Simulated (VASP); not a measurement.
# CsBr: transverse stress against strain

CsBr (CsCl type, Pm-3m, 42.200 Å³/atom and stress up to 0.06 GPa in the relaxed cell, cube axes along x, y and z) under an equal strain ε along x and y, with z held. PBE in VASP (plane waves, PAW), 480 eV, 8×8×8 Γ-centred mesh, Gaussian smearing 0.05 eV; ions are relaxed, or left where forces stay under 0.02 eV/Å, within the symmetry of each cell. Against the start cell, which lies near the measured one, the relaxed cell differs by 6.9 % in volume; the values below rest on it. Stress is positive for a compressed cell.

Here s stands for strain and y for stress zz.

| strain (%) | stress zz (GPa) |
|---|---|
| -3.00 | ? |
| -1.50 | 0.24 |
| -1.00 | 0.17 |
| -0.50 | 0.11 |
| 0.00 | 0.06 |
| 0.50 | 0.01 |
| 1.00 | -0.04 |
| 1.50 | -0.08 |

Question: Fit y against s with a straight line, and predict the withheld value at s = -3.00.

Answer: Means: s 0, y 0.067. About the means, the sum of products is -0.74000 and the sum of squares of s is 7.0000; the slope is their ratio. Least squares gives y = 0.067 - 0.1057·s. Residuals (row less fit): 0.014, -0.003, -0.010, -0.007, -0.004, -0.001, 0.012; standard error 0.010 (degrees of freedom: 5). The slope gives the elastic constant 2C12 = 10.6 ± 0.4 GPa (± standard error of the fit, which holds the terms cut off). At the withheld row, y = 0.067 - 0.1057 × (-3.0) = 0.384 GPa. The calculation gives 0.48 GPa, 0.096 GPa above the prediction (17.1 % of the range of y in the table). The row lies outside the fitted rows, so this is an extrapolation. From the scatter of the fitted rows alone, a prediction at this place has a standard error of 0.016 GPa, so the miss is 6.0 times that.

A polynomial of degree 2 through the 12 other runs of the series gives 0.48 there, so most of the miss is curvature that the fit leaves out. Rows are the converged runs of the series near zero and its far end, less any whose ions stayed unrelaxed beside relaxed ones; series whose fitted rows scatter by over a few per cent of the range, as at a crossing or softening among them, aren't shown in this form. Most that stay on the fit to the last digits aren't either.
